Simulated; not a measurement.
Here is the system:

```xyz
3
Lattice="3.5061 0.0000 0.0000 -1.7531 3.0364 0.0000 0.0000 0.0000 4.3167" Properties=species:S:1:pos:R:3 pbc="T T T"
Pt     0.0000     0.0000     0.0000
S      0.0000     2.0243     1.2079
S      1.7531     1.0121     3.1089
```

No spin polarisation.

Method: PBEsol-D3(BJ), PAW, 420 eV (without spin-orbit coupling). k-mesh 19×19×13 (Γ-centred); smearing 0.1 eV (Fermi–Dirac).

### Question
What band gap does the calculation give?

### Answer
Zero.

### Question
Predict the pressure (mean of the normal stresses, compression positive).

### Answer
5.4 GPa.

The cells carry an imposed strain or load. No phonon test of stability was made. The final runs are not spin-polarised. The cell was made from PtS2 in the CdI2 type structure (space group P-3m1, No. 164; layered) by this change: isotropic strain −1.50 % from the cell relaxed at this level. That relaxed cell has c = 4.38 Å, so its layers lie much closer together than in real PtS2, and the pressure counts from there. A zero or small gap of PtS2 can be the error of the functional, also through this too short layer spacing, rather than a property of the material.
